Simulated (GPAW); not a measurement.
**Input and output of a self-consistent single point for MgTe (F-43m, 2 atoms in the cell) (GPAW)**

Level of theory: PBEsol, GPAW PAW datasets PBEsol (made by gpaw-setup) (plane waves; GPAW 25.7.0).

Input:

```python
from ase import Atoms
from ase.units import GPa
from gpaw import GPAW

atoms = Atoms(['Mg', 'Te'],
              cell=[[0.000000, 3.232000, 3.232000],
                    [3.232000, 0.000000, 3.232000],
                    [3.232000, 3.232000, 0.000000]],
              positions=[[0.000000, 0.000000, 0.000000],
                         [4.848000, 4.848000, 4.848000]],
              pbc=True)

calc = GPAW(mode={'name': 'pw', 'ecut': 800},
            xc='PBEsol',
            kpts=(9, 9, 9),
            occupations={'name': 'fixed-uniform'},
            nbands=-8,
            convergence={'forces': 0.001, 'bands': -6},
            symmetry={'symmorphic': False, 'tolerance': 0.0005},
            maxiter=100,
            txt='-')

atoms.calc = calc

energy = atoms.get_potential_energy()
print('Energy (eV):', round(energy, 6))
forces = atoms.get_forces()
print('Forces (eV/Ang):')
print(forces.round(5))
stress = atoms.get_stress()
print('Stress (GPa, Voigt):', (stress / GPa).round(4))
```

Output (repeated stretches shortened):

```
Input parameters:
  convergence: {bands: -6,
                forces: 0.001}
  kpts: [9 9 9]
  maxiter: 100
  mode: {ecut: 800,
         name: pw}
  nbands: -8
  occupations: {name: fixed-uniform}
  symmetry: {symmorphic: False,
             tolerance: 0.0005}
  xc: PBEsol

species:
  Mg:
    name: Magnesium
    Z: 12.0
    valence: 10
    core: 2
    charge: 0.0
    file: Mg.PBEsol.gz

    # Using partial waves for Mg as LCAO basis

  Te:
    name: Tellurium
    Z: 52.0
    valence: 6
    core: 46
    charge: 0.0
    file: Te.PBEsol.gz

    # Using partial waves for Te as LCAO basis

Reference energy: -190149.593910  # eV

Spin-paired calculation

Convergence criteria:
 Maximum [total energy] change in last 3 cyles: 0.0005 eV / valence electron
 Maximum integral of absolute [dens]ity change: 0.0001 electrons / valence electron
 Maximum integral of absolute [eigenst]ate change: 4e-08 eV^2 / valence electron
 Maximum change in the atomic [forces] across last 2 cycles: 0.001 eV/Ang OR
Maximum error relative to the maximum force is below inf
 Maximum number of scf [iter]ations: 100

Symmetries present (total): 24
Symmetries with fractional translations: 0
729 k-points: 9 x 9 x 9 Monkhorst-Pack grid
35 k-points in the irreducible part of the Brillouin zone
       k-points in crystal coordinates                weights
   0:     0.00000000    0.00000000    0.00000000          1/729
   1:     0.11111111    0.11111111    0.00000000          6/729
   2:     0.11111111    0.11111111    0.11111111          8/729
   [... 7 lines left out ...]
          ...
  34:     0.44444444    0.44444444    0.44444444          8/729

Wave functions: Plane wave expansion
  Cutoff energy: 800.000 eV
  Number of coefficients (min, max): 3444, 3495
  Pulay-stress correction: 0.000000 eV/Ang^3 (de/decut=0.000000)

Occupation numbers: # Uniform distribution of occupation numbers

Eigensolver

Densities:
  Coarse grid: 30*30*30 grid
  Fine grid: 60*60*60 grid
  Total Charge: 0.000000

Density mixing:
  Method: separate
  Backend: pulay
  Linear mixing parameter: 0.05
  old densities: 5
  Damping of long wavelength oscillations: 50

Hamiltonian:
  XC and Coulomb potentials evaluated on a 60*60*60 grid
  External potential:
    NoExternalPotential

XC parameters: PBEsol with 2 nearest neighbor stencil

Number of atoms: 2
Number of atomic orbitals: 12
Number of bands in calculation: 16
Number of valence electrons: 16
Bands to converge: 10

Density initialized from atomic densities
  12 bands from LCAO basis set
  4 bands from random numbers

Atomic positions and initial magnetic moments

Positions:
   0 Mg     0.000000    0.000000    0.000000    ( 0.0000,  0.0000,  0.0000)
   1 Te     4.848000    4.848000    4.848000    ( 0.0000,  0.0000,  0.0000)

Unit cell:
           periodic     x           y           z      points  spacing
  1. axis:    yes    0.000000    3.232000    3.232000    30     0.1244
  2. axis:    yes    3.232000    0.000000    3.232000    30     0.1244
  3. axis:    yes    3.232000    3.232000    0.000000    30     0.1244

  Lengths:   4.570738   4.570738   4.570738
  Angles:   60.000000  60.000000  60.000000

Effective grid spacing dv^(1/3) = 0.1357

     iter     time        total  log10-change:
                         energy   eigst   dens  force
iter:   1 --:--:--    -7.198048   +0.44
iter:   2 --:--:--    -7.184166   -0.52  -1.19
iter:   3 --:--:--    -7.066672   -1.41  -1.23
iter:   4 --:--:--    -7.073346   -2.15  -1.57
iter:   5 --:--:--    -7.072494c  -2.87  -1.69
iter:   6 --:--:--    -7.071273c  -3.80  -2.37
iter:   7 --:--:--    -7.071269c  -4.96  -2.90
iter:   8 --:--:--    -7.071243c  -4.98  -2.87
iter:   9 --:--:--    -7.071248c  -5.77  -3.54
iter:  10 --:--:--    -7.071247c  -6.71  -3.74
iter:  11 --:--:--    -7.071245c  -6.82  -3.76
iter:  12 --:--:--    -7.071245c  -7.24  -4.11c
iter:  13 --:--:--    -7.071245c  -8.36c -4.72c
iter:  14 --:--:--    -7.071245c  -8.09c -4.74c -16.30c

Converged after 14 iterations.

Dipole moment: (4.318646, 4.318646, 4.318646) |e|*Ang

Energy contributions relative to reference atoms: (reference = -190149.593910)

Kinetic:         +9.774326
Potential:       -9.239774
External:        +0.000000
XC:              -7.750675
Entropy (-ST):   +0.000000
Local:           +0.144878
SIC:             +0.000000
--------------------------
Free energy:     -7.071245
Extrapolated:    -7.071245

Showing only first 2 kpts
 Kpt  Band  Eigenvalues  Occupancy
  0     6      1.96606    2.00000
  0     7      1.96606    2.00000
  0     8      4.27568    0.00000
  0     9      7.40480    0.00000

  1     6      1.78333    2.00000
  1     7      1.78333    2.00000
  1     8      5.07657    0.00000
  1     9      6.94152    0.00000

Fermi level: 3.12087

Gap: 2.310 eV
Transition (v -> c):
  (s=0, k=0, n=7, [0.00, 0.00, 0.00]) -> (s=0, k=0, n=8, [0.00, 0.00, 0.00])
No difference between direct/indirect transitions
Energy (eV): -7.071245

Forces in eV/Ang:
  0 Mg    0.00000   -0.00000    0.00000
  1 Te    0.00000    0.00000   -0.00000

Stress tensor:
     0.002688     0.000000     0.000000
     0.000000     0.002688     0.000000
     0.000000     0.000000     0.002688
Stress (GPa, Voigt): [0.4306 0.4306 0.4306 0.     0.     0.    ]
```

The run converged in 14 iterations. GPAW prints stress with tension positive.

The starting cell comes from a database of computed structures (which also holds hypothetical and non-ambient phases and stackings), without a prior relaxation at this level. Spin-orbit coupling is off.

Cost on one core of a shared machine: roughly 80 s.
